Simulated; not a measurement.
```yaml
crystal:
  lattice:
    - [0.00249, 6.63607, 6.63829]
    - [6.63424, 0.00364, 6.63715]
    - [6.63715, 6.63784, 0.00073]
  atoms:
    - { symbol: Hg, position: [0.99952, 0.99990, 0.99974] }
    - { symbol: Cd, position: [0.00069, 0.99917, 0.49985] }
    - { symbol: Cd, position: [0.00032, 0.50036, 0.99928] }
    - { symbol: Cd, position: [0.99992, 0.50034, 0.49971] }
    - { symbol: Hg, position: [0.49904, 0.99973, 0.99988] }
    - { symbol: Hg, position: [0.49979, 0.00027, 0.49921] }
    - { symbol: Cd, position: [0.49944, 0.50046, 0.99981] }
    - { symbol: Hg, position: [0.50071, 0.49933, 0.49982] }
    - { symbol: Te, position: [0.12362, 0.12562, 0.12565] }
    - { symbol: Te, position: [0.12408, 0.12565, 0.62404] }
    - { symbol: Te, position: [0.12524, 0.62361, 0.12535] }
    - { symbol: Te, position: [0.12419, 0.62497, 0.62506] }
    - { symbol: Te, position: [0.62405, 0.12587, 0.12414] }
    - { symbol: Te, position: [0.62611, 0.12388, 0.62453] }
    - { symbol: Te, position: [0.62572, 0.62395, 0.12410] }
    - { symbol: Te, position: [0.62546, 0.62430, 0.62563] }
```

The mixing enthalpy is taken against the end members in the zinc blende type, relaxed in the same cell and mesh.

Methods: PBE (plane waves to 420 eV, PAW); PBE with spin-orbit coupling (plane waves to 420 eV, PAW). Geometries and values that name no level are of the first. Values not marked SOC have no spin–orbit coupling. Its k-point mesh 4×4×4, Fermi–Dirac width 0.01 eV.

Q: Give the composition and order of this alloy cell, and its volume, bond lengths, mixing enthalpy and gap.

A: A 16-atom cell of (Cd,Hg)Te started in the zinc blende structure, site fractions Cd 0.500, Hg 0.500, short-range order -0.17 among the nearest mixed sites of the first mixed sublattice (0 is random, a negative value favours unlike neighbours), space group P1 at the end.
- volume per atom = 36.52 Å³
- Hg–Te bonds (within 1.22 times the sum of covalent radii) = 2.878 Å on average, from 2.874 to 2.884 (16)
- Cd–Te bonds (within 1.22 times the sum of covalent radii) = 2.868 Å on average, from 2.866 to 2.870 (16)
- mixing enthalpy per site of the mixed sublattice = 7 meV
- departure of the mean lattice parameter from Vegard's line = under 0.15 %, inside the noise of the relaxations
- PBE gap over the mesh and listed points off it = closed or nearly so
- PBE+SOC gap over the mesh and listed points off it = closed or nearly so
